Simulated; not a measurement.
```xyz
42
Lattice="3.1175 0.0000 0.0000 -1.5587 2.6998 0.0000 0.0000 0.0000 53.2239" Properties=species:S:1:pos:R:3 pbc="T T T"
Al     0.0000     0.0000     0.0017
N      0.0000     0.0000     1.9030
Al     0.0000     3.5997     2.5216
N      0.0000     3.5997     4.4335
Al     0.0000     1.7999     5.0625
N      0.0000     1.7999     6.9742
Al     0.0000     0.0000     7.6026
N      0.0000     0.0000     9.5140
Al     0.0000     3.5997    10.1425
N      0.0000     3.5997    12.0437
Al     0.0000     0.0000    12.6624
N      0.0000     0.0000    14.5743
Al     0.0000     1.7999    15.2032
N      0.0000     1.7999    17.1146
Al     0.0000     3.5997    17.7431
N      0.0000     3.5997    19.6443
Al     0.0000     1.7999    20.2630
N      0.0000     1.7999    22.1748
Al     0.0000     0.0000    22.8038
N      0.0000     0.0000    24.7155
Al     0.0000     3.5997    25.3439
N      0.0000     3.5997    27.2553
Al     0.0000     1.7999    27.8838
N      0.0000     1.7999    29.7851
Al     0.0000     3.5997    30.4037
N      0.0000     3.5997    32.3156
Al     0.0000     0.0000    32.9445
N      0.0000     0.0000    34.8559
Al     0.0000     1.7999    35.4844
N      0.0000     1.7999    37.3856
Al     0.0000     0.0000    38.0043
N      0.0000     0.0000    39.9161
Al     0.0000     3.5997    40.5451
N      0.0000     3.5997    42.4568
Al     0.0000     1.7999    43.0852
N      0.0000     1.7999    44.9966
Al     0.0000     0.0000    45.6251
N      0.0000     0.0000    47.5264
Al     0.0000     1.7999    48.1450
N      0.0000     1.7999    50.0569
Al     0.0000     3.5997    50.6858
N      0.0000     3.5997    52.5972
```

Level of theory: PBE (plane waves to 420 eV, PAW). Spin–orbit coupling is left out; PBE gaps are too small against experiment. Its k-point mesh 9×9×1, Fermi–Dirac width 0.01 eV.

**Question.** Which polytype is this, and how does it compare with the cubic form?

**Answer.** AlN 21R (hccchcc), stacking ACBACABCBACBCABACBABC, hexagonality 29 %, space group R3m (a stacking that need not occur in nature); -5.7 meV/atom against 3C, layer spacing over a = 0.8130 (ideal 0.8165).
